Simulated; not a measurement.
Consider this model of amorphous silicon nitride (Si30N40). The frame is taken from the quench, at a set temperature of 300 K (mean kinetic temperature of the stretch 331 K), run with the CHGNet potential and a short-range wall. N atoms were pushed apart under 1.9 Å during the dynamics, to hinder bonds among them. The volume is set by the preparation, not predicted. It is a model cell: composition and starting density were chosen by hand, and all elements were melted together. The stretch lasted under a few ps.

```
CELL_PARAMETERS angstrom
      9.45493     0.00000     0.00000
      0.00000     9.45493     0.00000
      0.00000     0.00000     9.45493
ATOMIC_POSITIONS crystal
  Si 0.50702 0.02117 0.58983
  Si 0.15382 0.54234 0.40357
  Si 0.00133 0.04494 0.30419
  Si 0.03513 0.05774 0.64839
  Si 0.35476 0.06893 0.33113
  Si 0.76769 0.72826 0.98313
  Si 0.80746 0.95845 0.47706
  Si 0.03302 0.80081 0.04288
  Si 0.24011 0.23260 0.51023
  Si 0.48701 0.31508 0.15854
  Si 0.45958 0.07916 0.90557
  Si 0.38801 0.75754 0.38477
  Si 0.04584 0.31928 0.15078
  Si 0.38044 0.39987 0.87415
  Si 0.45496 0.84414 0.11958
  Si 0.24322 0.80093 0.60853
  Si 0.13941 0.60172 0.81230
  Si 0.75352 0.37798 0.96224
  Si 0.22496 0.07217 0.10268
  Si 0.18360 0.24739 0.84776
  Si 0.26829 0.58292 0.10803
  Si 0.66819 0.46098 0.74079
  Si 0.89656 0.56906 0.25541
  Si 0.74150 0.79168 0.22957
  Si 0.93833 0.84317 0.73193
  Si 0.76636 0.29177 0.22925
  Si 0.62873 0.52304 0.41728
  Si 0.88800 0.62101 0.57709
  Si 0.37825 0.53238 0.60392
  Si 0.73242 0.11842 0.72731
  N  0.96808 0.03934 0.48719
  N  0.39585 0.87929 0.56477
  N  0.24937 0.42306 0.51432
  N  0.21791 0.71029 0.44347
  N  0.37252 0.17084 0.18531
  N  0.10820 0.20718 0.01968
  N  0.11608 0.89834 0.69285
  N  0.63398 0.80882 0.07897
  N  0.48501 0.45955 0.73243
  N  0.37052 0.69522 0.19965
  N  0.36029 0.21837 0.88118
  N  0.28956 0.65469 0.71322
  N  0.47924 0.61353 0.46984
  N  0.81271 0.94109 0.29813
  N  0.39752 0.44727 0.05814
  N  0.97975 0.55733 0.42676
  N  0.20000 0.42910 0.84718
  N  0.93073 0.20815 0.25133
  N  0.71266 0.55577 0.90105
  N  0.18103 0.13214 0.36000
  N  0.75207 0.30243 0.79734
  N  0.36762 0.95869 0.99785
  N  0.90514 0.82393 0.91192
  N  0.61342 0.37400 0.30689
  N  0.10770 0.93778 0.16535
  N  0.40503 0.14866 0.49805
  N  0.72277 0.63803 0.31391
  N  0.99656 0.64687 0.71665
  N  0.15813 0.67376 0.98880
  N  0.57356 0.03899 0.77444
  N  0.14037 0.20364 0.67625
  N  0.68233 0.07839 0.54951
  N  0.64472 0.25925 0.07644
  N  0.89371 0.70926 0.13506
  N  0.43654 0.91640 0.28899
  N  0.73477 0.51043 0.57936
  N  0.87595 0.41827 0.12329
  N  0.82878 0.80149 0.58295
  N  0.14779 0.47331 0.22215
  N  0.88713 0.03743 0.75606
```

Method: PBE, scalar-relativistic without spin-orbit coupling (plane waves to 420 eV, PAW). Sampling: the zone centre alone; Fermi-Dirac width 0.02 eV; no spin polarisation.

### Question
What static pressure (without the ions' kinetic part) does the frame have on this sampling and cutoff?

### Answer
-3.75 GPa

### Question
Which atoms bear the largest forces, and how large is the r.m.s. force component?

### Answer
Si5 (4.16 eV/Å along [0.24, 0.45, 0.86]), N46 (3.32 eV/Å along [-0.86, -0.03, -0.51]), Si6 (3.00 eV/Å along [0.03, -0.84, -0.54]), Si17 (2.62 eV/Å along [0.95, -0.28, -0.14]), Si18 (2.59 eV/Å along [-0.29, 0.30, 0.91]), Si21 (2.31 eV/Å along [0.12, -0.95, 0.29]), Si14 (2.24 eV/Å along [0.22, 0.77, 0.60]), Si24 (2.23 eV/Å along [0.57, 0.81, 0.14]). The r.m.s. component is 0.91 eV/Å.
